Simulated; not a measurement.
(Pb,Sn)S: PbSnS₂

A 16-atom cell of (Pb,Sn)S started in the rock salt structure, site fractions Pb 0.500, Sn 0.500, short-range order -0.17 among the nearest mixed sites of the first mixed sublattice (0 is random, a negative value favours unlike neighbours), space group Imma at the end, an ordered arrangement that its symmetry holds. The cell is hypothetical: real PbSnS₂ (teallite) is layered and orthorhombic, with clearly unequal metal–sulfur bonds.

Computed with PBE (plane waves to 420 eV, PAW). No spin–orbit coupling; with elements this heavy it can move edges by tenths of an eV. Its k-point mesh 4×4×4, Fermi–Dirac width 0.01 eV.

* **volume per atom**: 26.07 Å³
* **Pb–S bonds (within 1.22 times the sum of covalent radii)**: 2.982 Å on average, from 2.965 to 2.999 (24)
* **S–Sn bonds (within 1.22 times the sum of covalent radii)**: 2.948 Å on average, from 2.931 to 2.966 (24)
* **PBE gap over the mesh and listed points off it**: closed or nearly so

```xyz
16
Lattice="0.0000 5.9289 5.9289 5.9303 -0.0010 5.9299 5.9303 5.9299 -0.0010" Properties=species:S:1:pos:R:3 pbc="T T T"
Pb     0.0000     0.0000     0.0000
Pb     2.9652     2.9650    -0.0005
Pb     2.9652    -0.0005     2.9650
Sn     5.9303     2.9645     2.9645
Sn     0.0000     2.9645     2.9645
Sn     2.9652     5.9294     2.9640
Sn     2.9652     2.9640     5.9294
Pb     5.9303     5.9289     5.9289
S      2.9652     2.9974     2.9974
S      5.8966     5.9294     2.9640
S      5.8966     2.9640     5.9294
S      8.8955     5.9630     5.9630
S      2.9652     5.8948     5.8948
S      5.9640     8.8939     5.9284
S      5.9640     5.9284     8.8939
S      8.8955     8.8605     8.8605
```
